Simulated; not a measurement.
Given:

```
CELL_PARAMETERS angstrom
      3.98488     0.00000     0.00000
      0.00000     3.98488     0.00000
      0.00000     0.00000     3.99670
ATOMIC_POSITIONS crystal
  K  0.00000 0.00000 0.00000
  Nb 0.50000 0.50000 0.50000
  O  0.00000 0.50000 0.50000
  O  0.50000 0.00000 0.50000
  O  0.50000 0.50000 0.00000
```

Calculation: PBEsol with spin-orbit coupling, rigid bands (plane waves, PAW). Condition of this run: uniaxial stress zz = -1 GPa (compression positive) (the target of the relaxation). Cell: cell and atoms relaxed with PBEsol, then loaded as said. Symmetry keeps Nb at the centre of its octahedron (paraelectric perovskite); real KNbO₃ is ferroelectric at 300 K, with Nb off centre.

Q: Predict the hole conductivity mass (n e² τ/σ) at 300 K, by direction if it differs.

A: 2.1 (x), 2.1 (y), 1.90 (z) mₑ.

Q: Predict the electron conductivity mass (n e² τ/σ) at 300 K, by direction if it differs.

A: 0.46 (x), 0.46 (y), 0.45 (z) mₑ.

Q: And the band gap?

A: 1.48 eV at this level; semilocal functionals usually fall short of the measured gap.

Rigid bands, one relaxation time for all states, no polarons.
